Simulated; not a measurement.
The parent structure is CsPbCl₃ in the cubic perovskite structure (space group Pm-3m, No. 221; a = 5.7356 Å).

Levels (PAW): PBE (420 eV, scalar-relativistic without spin-orbit coupling); r2SCAN (500 eV, no spin-orbit coupling); HSE06 (420 eV, spin-orbit coupling left out); PBE+SOC (420 eV, spin-orbit coupling included).

One geometry, relaxed with PBE, under each level:

```tsv
level	band gap	lowest conduction level above the VBM at special points	electron mass	hole mass	pressure
PBE	2.21 eV	R 2.21 eV; M 2.72 eV; X 3.14 eV; Γ 3.67 eV	–	0.22 mₑ (at R)	0.00 GPa
r2SCAN	2.59 eV	R 2.59 eV; M 3.11 eV; X 3.55 eV; Γ 4.16 eV	–	–	-0.75 GPa
HSE06	2.93 eV	R 2.93 eV; M 3.46 eV; X 3.91 eV; Γ 4.43 eV	–	–	–
PBE+SOC	0.98 eV	R 0.98 eV; M 1.83 eV; X 2.73 eV; Γ 3.64 eV	0.19 mₑ (at R)	0.18 mₑ (at R)	-0.08 GPa
```

Single points use the geometry relaxed with PBE. Their cutoffs differ, which shifts pressures a little. The hybrid gap comes from the SCF mesh plus the semilocal run's edge points and a few special points and is an upper bound. The spin-orbit shifts are approximate. With Pb present, leaving out spin-orbit coupling can change the band edges. Masses are band curvatures over ±0.01 Å⁻¹ around the edge. Stability against distortions was not tested. Many cubic perovskites are stable only at high temperature; tilts and polar distortions were not tested. This is not the structure that CsPbCl3 has at room temperature and ambient pressure.
